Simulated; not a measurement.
## Worked example: self-consistent single point of CaPdF₆ (R3, 8 atoms in the cell) in the unnamed code

Method of the run: PBEsol, default PAW files made with PBE (plane waves; the unnamed code).

Input as run:

Unnamed-code input:
```yaml
crystal:
  lattice:
    - [2.578217, 1.488534, 4.906468]
    - [-2.578217, 1.488534, 4.906468]
    - [0.000000, -2.977068, 4.906468]
  atoms:
    - { symbol: Ca, position_ang: [-0.000000, 0.000000, 7.409704] }
    - { symbol: Pd, position_ang: [0.000000, 0.000000, 0.000000] }
    - { symbol: F, position_ang: [0.826790, -1.659988, 6.035137] }
    - { symbol: F, position_ang: [-0.826790, 1.659988, 8.684267] }
    - { symbol: F, position_ang: [1.024197, 1.546015, 6.035137] }
    - { symbol: F, position_ang: [-1.024197, -1.546015, 8.684267] }
    - { symbol: F, position_ang: [-1.850987, 0.113973, 6.035137] }
    - { symbol: F, position_ang: [1.850987, -0.113973, 8.684267] }
basis:
  ecutwfc: 420.0
kpoints:
  mp_grid: { grid: [5, 5, 5] }
hamiltonian:
  xc: pbesol
  pseudopotentials: { kind: paw }
scf:
  occupations: { method: fixed }
output:
  forces: true
  eigenvalues: true
  stress: true
```

The program printed (abridged):

```
WARN dft: RAYON_NUM_THREADS=1 ignored (pool sized by the plan → 1); use --threads N
Pseudopotentials: kind: paw
Pseudopotential: Ca, paw, valence charge 10
Pseudopotential: Pd, paw, valence charge 18
Pseudopotential: F, paw, valence charge 7
Crystal: 8 atoms, lattice volume = 112.979 Å³
Basis set: ecut = 420 eV, 2213 PW (Γ), exchange–correlation on 80×80×80 points (8 copies of the dense FFT grid, shifted against one another)
Bands: 43, of which v1, the nominal top of the filled ones, is band 35 counted from 1 (34 counted from 0)
Symmetry: 3 space group operations
Space group: R3 (ITA 146), of the structure as read, at distance tolerance 4.8e-5 Å
k-points: 23 of 125 (time reversal used)
PAW frozen core: Ca, regenerated for the run's functional, and the local potential with it
PAW frozen core: Pd, regenerated for the run's functional, and the local potential with it
PAW frozen core: F, regenerated for the run's functional, and the local potential with it
Initial density: superposition of atomic densities (neutral atoms: chi_scale 0, normalization atom), corrected by the library's trained network
Initial wavefunctions: pseudopotential atomic-orbital guess
Eigensolver: davidson
Functional: x = pbesol(κ = 0.804, μ = 0.12345679012345678), c = pbesol(β = 0.046)
SCF iter   1: F=—  HF=-13504.776456 eV  |F-HF|=—  |Δ(HF+E_count)|=         —  Δρ=1.37e-2  dr2=1.33e-1  ethr=1.77e-3  ⟨swp⟩=5.0  Hψ=3588  notcnv=0  defer=138
all-band conjugate gradients solve this SCF's bands
preconditioner: auto → Resta (q_TF=auto, 2.519 Å⁻¹)
SCF iter   2: F=—  HF=-13504.743466 eV  |F-HF|=—  |Δ(HF+E_count)|=   3.30e-2  Δρ=4.41e-3  dr2=1.72e-2  ethr=1.89e-4  ⟨swp⟩=2.0  Hψ=1642  notcnv=0  defer=138
SCF iter   3: F=—  HF=-13504.740765 eV  |F-HF|=—  |Δ(HF+E_count)|=   2.70e-3  Δρ=1.26e-3  dr2=1.46e-3  ethr=2.45e-5  ⟨swp⟩=2.0  Hψ=1455  notcnv=0  defer=138
SCF iter   4: F=—  HF=-13504.740711 eV  |F-HF|=—  |Δ(HF+E_count)|=   5.33e-5  Δρ=5.50e-4  dr2=2.29e-4  ethr=2.09e-6  ⟨swp⟩=2.7  Hψ=1532  notcnv=0  defer=138
SCF iter   5: F=—  HF=-13504.740777 eV  |F-HF|=—  |Δ(HF+E_count)|=   6.55e-5  Δρ=1.19e-4  dr2=1.47e-5  ethr=3.27e-7  ⟨swp⟩=2.0  Hψ=1719  notcnv=0  defer=134
SCF iter   6: F=—  HF=-13504.740791 eV  |F-HF|=—  |Δ(HF+E_count)|=   1.44e-5  Δρ=1.02e-4  dr2=8.30e-6  ethr=2.09e-8  ⟨swp⟩=2.0  Hψ=1621  notcnv=0  defer=97
SCF iter   7: F=—  HF=-13504.740791 eV  |F-HF|=—  |Δ(HF+E_count)|=   3.34e-7  Δρ=1.49e-5  dr2=3.00e-7  ethr=1.19e-8  ⟨swp⟩=2.2  Hψ=1462  notcnv=0  defer=98
SCF iter   8: F=-13504.740791 eV  HF=-13504.740791 eV  |F-HF|=1.94e-8  |Δ(HF+E_count)|=   4.03e-7  Δρ=4.01e-6  dr2=1.86e-8  ethr=1.43e-10  ⟨swp⟩=13.0  Hψ=5290  notcnv=0
SCF 1 converged in 8 iterations: F = -13504.740791 eV  dr2 = 1.86e-8
SCF converged after 8 iterations
Free energy (F): -13504.740791 eV
Harris-Foulkes:  -13504.740791 eV  (|F-HF|=1.94e-8)
Internal energy: -13504.740791 eV  (E = F + TS)
E sigma→0 (E₀):  -13504.740791 eV
Fermi energy:    2.728915 eV
--- Per-component energies (eV) ---
  E_band       = -832.863216
  E_kinetic    = 2012.904842
  E_local      = -7865.532536  (includes V_loc(G=0)·N_el)
  E_nonlocal   = 724.869499
  E_hartree    = 3029.479548
  E_xc         = -770.624866
  E_vxc        = -983.631394  (∫ρ·V_xc dr)
  E_paw        = -5678.037217  (= ΣΔE_a)
  E_vpaw       = -780.440253  (= ΣTr[D̂ρ^β])
  E_aug_tail   = 0.012259  (compensation charges beyond the density's cutoff)
  E_ewald      = -4958.488295
  E_core_change = 0.675974  (= ΣΔE_core)
  E_smearing   = -0.000000  (= −TS)
  E_closure    = 0.000000  (closes the sum)
  Σ components = -13504.740791   (vs F -13504.740791, Δ=0.00e0)
--- Forces (eV/Å), atoms counted from 1 ---
  atom   1  Ca    -0.00000000    -0.00000000    -0.30774466
  atom   2  Pd     0.00000000    -0.00000000     0.22866527
  atom   3  F     -0.17913019    -0.07259439    -0.06005810
  atom   4  F      0.10317488     0.12055007     0.08642639
  atom   5  F      0.15243368    -0.11883410    -0.06005810
  atom   6  F     -0.15598687     0.02907703     0.08642639
  atom   7  F      0.02669651     0.19142849    -0.06005810
  atom   8  F      0.05281199    -0.14962710     0.08642639
  max |Σ_I F_I| component: 2.55e-5 eV/Å
--- Stress (GPa, compression-positive) ---
       -1.170229      -0.000000      -0.000000
        0.000000      -1.170229       0.000000
       -0.000000       0.000000      -1.447055
  P = ⅓ Tr σ = -1.2625 GPa (-12.625 kbar)
  The stress holds the Pulay correction. Without it, at fixed plane waves, as pw.x and ABINIT print it: P = -1.9841 GPa
--- Band table (eV; the first three rows and the last of 23) ---
  k-point 0: bands = ["-82.5399", "-48.2436", "-48.1933", "-48.1933", "-34.3184", "-18.7464", "-18.3616", "-18.3616", "-18.3525", "-18.2088", "-18.2088", "-15.2205", "-15.2205", "-15.1834", "-3.0748", "-3.0748", "-2.0478", "-1.7994", "-1.7832", [...]
  k-point 1: bands = ["-82.5399", "-48.2436", "-48.1933", "-48.1933", "-34.3182", "-18.7606", "-18.4344", "-18.4198", "-18.2637", "-18.1877", "-18.1585", "-15.2297", "-15.2249", "-15.1936", "-3.0355", "-3.0233", "-1.9486", "-1.8337", "-1.7403", [...]
  k-point 2: bands = ["-82.5399", "-48.2436", "-48.1933", "-48.1933", "-34.3180", "-18.7789", "-18.4845", "-18.4762", "-18.2062", "-18.1542", "-18.0999", "-15.2455", "-15.2320", "-15.2096", "-2.9813", "-2.9368", "-1.9130", "-1.7322", "-1.5813", [...]
  k-point 22: bands = ["-82.5399", "-48.2436", "-48.1933", "-48.1933", "-34.3181", "-18.7759", "-18.4705", "-18.4249", "-18.2622", "-18.1581", "-18.1159", "-15.2398", "-15.2311", "-15.2064", "-3.0114", "-2.9589", "-1.8822", "-1.6628", "-1.6238", [...]
```

The run converged in 8 iterations.

The starting cell comes from a database of computed structures (which also holds hypothetical and non-ambient phases and stackings), without a prior relaxation at this level. Its lattice was rescaled by up to half a per cent. One atom was moved a little off its site on purpose. The unnamed code's pressure includes its estimate of the finite-basis (Pulay) stress. Without the estimate this run gives -1.98 GPa.
